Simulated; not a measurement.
A computed series for K2Se: response to strain

Start from K$_{2}$Se in the anti-fluorite structure (space group Fm-3m, No. 225; a = 7.6097 Å). Axes: x, y, z lie along the cube axes.

Strains are applied to the cell and any free atomic positions relax.

Computed with PBEsol, no spin-orbit coupling.

Notes on the quantities. energy relative to the base: free energy F.

```tsv
change	band gap	energy relative to the base	smallest direct gap	volume per atom
base	2.11 eV	0 meV/atom	2.27 eV	36.72 Å³
tensor shear ε_xy = +2.00 %	2.07 eV	…	…	36.71 Å³
tensor shear ε_xy = +0.86 %	2.09 eV	+0.3 meV/atom	2.25 eV	36.72 Å³
tensor shear ε_xy = +1.14 %	2.09 eV	…	2.25 eV	36.72 Å³
tensor shear ε_xy = +1.71 %	2.07 eV	+1.1 meV/atom	2.24 eV	36.71 Å³
tensor shear ε_xy = +0.57 %	…	+0.1 meV/atom	2.26 eV	36.72 Å³
tensor shear ε_xy = +0.29 %	2.11 eV	0.0 meV/atom	2.27 eV	36.72 Å³
tensor shear ε_xy = +1.43 %	2.08 eV	+0.8 meV/atom	2.24 eV	36.71 Å³
```

Q: Some entries are withheld; estimate them.

A: 
- tensor shear ε_xy = +2.00 %, energy relative to the base: +1.5 meV/atom
- tensor shear ε_xy = +2.00 %, smallest direct gap: 2.23 eV
- tensor shear ε_xy = +1.14 %, energy relative to the base: +0.5 meV/atom
- tensor shear ε_xy = +0.57 %, band gap: 2.10 eV

Whether these cells are dynamically stable was not tested.
